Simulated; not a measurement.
## NbC, point defects

The reference is a 16-atom supercell of NbC in the rock salt structure (space group Fm-3m, No. 225; a = 4.482 Å) at its relaxed geometry.

One neutral defect a cell, atoms relaxed at fixed cell.

All numbers come from r2SCAN (PAW, no spin-orbit coupling).

```json
[
 {"case": "perfect supercell", "largest displacement of a host atom from its site in the perfect cell": "–", "pressure": "0.0 GPa", "energy gained by relaxation": "–"},
 {"case": "H interstitial (started 1.58 Å from the nearest host atom)", "largest displacement of a host atom from its site in the perfect cell": "(withheld)", "pressure": "(withheld)", "energy gained by relaxation": "–"},
 {"case": "Zn on a Nb site, symmetric start", "largest displacement of a host atom from its site in the perfect cell": "0.03 Å", "pressure": "-0.8 GPa", "energy gained by relaxation": "0.04 eV"},
 {"case": "Be on a Nb site, symmetric start", "largest displacement of a host atom from its site in the perfect cell": "0.02 Å", "pressure": "-7.1 GPa", "energy gained by relaxation": "0.02 eV"},
 {"case": "Pb on a C site, symmetric start", "largest displacement of a host atom from its site in the perfect cell": "0.23 Å", "pressure": "39.9 GPa", "energy gained by relaxation": "9.42 eV"},
 {"case": "C on a Nb site (antisite), symmetric start", "largest displacement of a host atom from its site in the perfect cell": "0.03 Å", "pressure": "-5.9 GPa", "energy gained by relaxation": "0.04 eV"}
]
```

Task: What belongs in the blanks?

Result: 
- H interstitial (started 1.58 Å from the nearest host atom), largest displacement of a host atom from its site in the perfect cell: 0.15 Å
- H interstitial (started 1.58 Å from the nearest host atom), pressure: 6.1 GPa

The cell is small, so the values are those of an ordered compound at a high defect concentration; dilute-limit values will differ. Defects with a symmetric start kept the site's symmetry and may sit on a saddle; the others started slightly shaken. The final runs are not spin-polarised. An odd electron count without spin: Nb8HC8, NbC, Nb7ZnC8, BeNb7C8 and Nb7C9.
